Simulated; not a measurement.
**Hypothetical diamond V, pressure series**

The reference is V in the diamond structure (space group Fd-3m, No. 227; ferromagnetic; a hypothetical phase, not in the database extracts checked).

```xyz
2
Lattice="0.0000 2.6812 2.6812 2.6812 0.0000 2.6812 2.6812 2.6812 0.0000" Properties=species:S:1:pos:R:3 pbc="T T T"
V      4.0218     4.0218     4.0218
V      2.6812     2.6812     2.6812
```

Cell and atoms are relaxed at each pressure, starting from the relaxed cell of the neighbouring case nearer 0 GPa, with ferromagnetic starting moments.

Calculations: PBEsol, spin-orbit coupling left out.

Computed cases, in order: pressure −2 GPa; pressure −1 GPa; 0 GPa (base); pressure 0.3 GPa; pressure 0.7 GPa; pressure 1.5 GPa; pressure 3 GPa; pressure 5 GPa; pressure 7.5 GPa; pressure 10 GPa.

**Question.** Between which two neighbouring cases do the magnetic moments vanish or appear when the ferromagnetic state is followed in this way?

**Answer.** Between pressure 5 GPa (ferromagnetic) and pressure 7.5 GPa (non-magnetic). The whole series: pressure −2 GPa: ferromagnetic; pressure −1 GPa: ferromagnetic; 0 GPa (base): ferromagnetic; pressure 0.3 GPa: ferromagnetic; pressure 0.7 GPa: ferromagnetic; pressure 1.5 GPa: ferromagnetic; pressure 3 GPa: ferromagnetic; pressure 5 GPa: ferromagnetic; pressure 7.5 GPa: non-magnetic; pressure 10 GPa: non-magnetic.

The magnetic state is the one reached from the starting moments; the real material's order can differ, and small cells can't hold many antiferromagnetic ones. Load acts through the strain it causes; cell and atoms are relaxed under it. No phonon test of stability was made. No other phases were tried under pressure. The moments collapse together with a jump in volume, so the ferromagnetic state can survive as a metastable one: the pressure at which the two states have equal enthalpy can be lower than the one where the moments vanish here. Seeded moments were not kept for pressure 7.5 GPa and pressure 10 GPa.
